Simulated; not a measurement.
Start from SnS2 in the CdI2 type structure (space group P-3m1, No. 164; a = 3.669 Å, c = 5.808 Å; layered, stacked along the Cartesian z axis). Axes: x lies along a and z along c of the hexagonal cell.

All numbers come from PBE-D3(BJ), scalar-relativistic without spin-orbit coupling, earlier PAW set.

Before the change:

| Item | Value |
|---|---|
| Shortest interatomic distance | 2.583 Å |

One thing is altered: strain tensor (xx, yy, zz, yz, xz, xy) = (+2.93, +2.20, −0.91, +1.06, −0.83, −1.19) %, atoms relaxed at fixed cell.

**Question.** Estimate the effect on the shortest interatomic distance, stress, energy relative to the base and largest internal atomic displacement.

**Answer.** The shortest interatomic distance rises by 0.014 Å, from 2.583 Å to 2.597 Å; the stress (xx, yy, zz, yz, xz, xy; compression positive) is (-3.80, -3.19, -0.39, -0.23, 0.23, 0.94) GPa; the energy goes up by 15 meV/atom; the largest internal atomic displacement is 0.036 Å.

Stability against distortions was not tested.
